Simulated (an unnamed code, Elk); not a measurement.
An Elk input for a self-consistent single point of SrGe3Pd (I4mm, 5 atoms in the cell) (DFT, PBEsol, all-electron FP-LAPW, Elk's shipped species files, APW+lo basis with extra local orbitals):

```
tasks
  0

xctype
  22

tforce
  .true.

rgkmax
  7.5

gmaxvr
  18.0

lmaxapw
  10

lmaxo
  8

nxlo
  2

lorbcnd
  .true.

lradstp
  2

nrmtscf
  2.0

lmaxi
  4

stype
  0

swidth
  0.00367493

avec
   -4.2344888514    4.2344888514    9.7222535173
    4.2344888514   -4.2344888514    9.7222535173
    4.2344888514    4.2344888514   -9.7222535173

sppath
  './'

atoms
  3   : nspecies
  'Sr.in'   : spfname
  1   : natoms; atposl, bfcmt below
  0.9985900000  0.9985900000  0.0000000000    0.0 0.0 0.0
  'Ge.in'   : spfname
  3   : natoms; atposl, bfcmt below
  0.3997000000  0.3997000000  0.0000000000    0.0 0.0 0.0
  0.7531500000  0.2531500000  0.5000000000    0.0 0.0 0.0
  0.2531500000  0.7531500000  0.5000000000    0.0 0.0 0.0
  'Pd.in'   : spfname
  1   : natoms; atposl, bfcmt below
  0.6431000000  0.6431000000  0.0000000000    0.0 0.0 0.0

ngridk
  6 6 6
```

Translate this input to the unnamed code.

One input that does it (others would too):

Unnamed-code input:
```yaml
# SrGe3Pd
crystal:
  lattice:
    - [-2.240795, 2.240795, 5.144795]
    - [2.240795, -2.240795, 5.144795]
    - [2.240795, 2.240795, -5.144795]
  atoms:
    - { symbol: Sr, position: [0.998590, 0.998590, 0.000000] }
    - { symbol: Ge, position: [0.399700, 0.399700, 0.000000] }
    - { symbol: Ge, position: [0.753150, 0.253150, 0.500000] }
    - { symbol: Ge, position: [0.253150, 0.753150, 0.500000] }
    - { symbol: Pd, position: [0.643100, 0.643100, 0.000000] }
kpoints:
  mp_grid:
    grid: [6, 6, 6]
hamiltonian:
  xc: pbesol
  pseudopotentials:
    paw: { folder: ./paw }
    kind: paw
scf:
  occupations:
    method: gaussian
    width: 0.1
output:
  forces: true
  eigenvalues: true
  stress: true
```

Basis settings and potentials, where a program has them, do not carry over. This input uses DFT, PBEsol, plane waves, PAW files made with PBE.

The starting cell comes from a database of computed structures (which also holds hypothetical and non-ambient phases and stackings), without a prior relaxation at this level.
